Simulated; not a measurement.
Start of a relaxation of (BeTe)4/(HgS)5 zinc blende (111) superlattice on HgS (HgS held in this type, which need not be the stable form):

```yaml
crystal:
  lattice:
    - [4.23682, 0.00000, 0.00000]
    - [-2.11841, 3.66919, 0.00000]
    - [0.00000, 0.00000, 29.76234]
  atoms:
    - { symbol: Be, position: [0.00000, 0.00000, 0.00000] }
    - { symbol: Te, position: [0.00000, 0.00000, 0.07854] }
    - { symbol: Be, position: [0.33333, 0.66667, 0.10472] }
    - { symbol: Te, position: [0.33333, 0.66667, 0.18326] }
    - { symbol: Be, position: [0.66667, 0.33333, 0.20944] }
    - { symbol: Te, position: [0.66667, 0.33333, 0.28798] }
    - { symbol: Be, position: [0.00000, 0.00000, 0.31416] }
    - { symbol: Te, position: [0.00000, 0.00000, 0.39269] }
    - { symbol: Hg, position: [0.33333, 0.66667, 0.42031] }
    - { symbol: S, position: [0.33333, 0.66667, 0.50748] }
    - { symbol: Hg, position: [0.66667, 0.33333, 0.53654] }
    - { symbol: S, position: [0.66667, 0.33333, 0.62371] }
    - { symbol: Hg, position: [0.00000, 0.00000, 0.65276] }
    - { symbol: S, position: [0.00000, 0.00000, 0.73993] }
    - { symbol: Hg, position: [0.33333, 0.66667, 0.76899] }
    - { symbol: S, position: [0.33333, 0.66667, 0.85616] }
    - { symbol: Hg, position: [0.66667, 0.33333, 0.88521] }
    - { symbol: S, position: [0.66667, 0.33333, 0.97238] }
```

Calculation: PBE (plane waves to 420 eV, PAW). Scalar-relativistic, without spin–orbit coupling. Its k-point mesh 9×9×1, Fermi–Dirac width 0.01 eV.

Held fixed: cell quantities a, b, angles; free forces relaxed under 0.02 eV/Å.

**Question.** What does it relax into, and how much energy is released?

**Answer.** The energy falls by 0.792 eV, and the end has space group P3m1, which the start had and the run cannot lower.

```yaml
crystal:
  lattice:
    - [4.23682, 0.00000, 0.00000]
    - [-2.11841, 3.66919, 0.00000]
    - [0.00000, 0.00000, 30.27300]
  atoms:
    - { symbol: Be, position: [0.00000, 0.00000, 0.99082] }
    - { symbol: Te, position: [0.00000, 0.00000, 0.07108] }
    - { symbol: Be, position: [0.33333, 0.66667, 0.09568] }
    - { symbol: Te, position: [0.33333, 0.66667, 0.17663] }
    - { symbol: Be, position: [0.66667, 0.33333, 0.20154] }
    - { symbol: Te, position: [0.66667, 0.33333, 0.28252] }
    - { symbol: Be, position: [0.00000, 0.00000, 0.30720] }
    - { symbol: Te, position: [0.00000, 0.00000, 0.38752] }
    - { symbol: Hg, position: [0.33333, 0.66667, 0.43201] }
    - { symbol: S, position: [0.33333, 0.66667, 0.51525] }
    - { symbol: Hg, position: [0.66667, 0.33333, 0.54507] }
    - { symbol: S, position: [0.66667, 0.33333, 0.62990] }
    - { symbol: Hg, position: [0.00000, 0.00000, 0.65942] }
    - { symbol: S, position: [0.00000, 0.00000, 0.74441] }
    - { symbol: Hg, position: [0.33333, 0.66667, 0.77371] }
    - { symbol: S, position: [0.33333, 0.66667, 0.85882] }
    - { symbol: Hg, position: [0.66667, 0.33333, 0.88847] }
    - { symbol: S, position: [0.66667, 0.33333, 0.97420] }
```
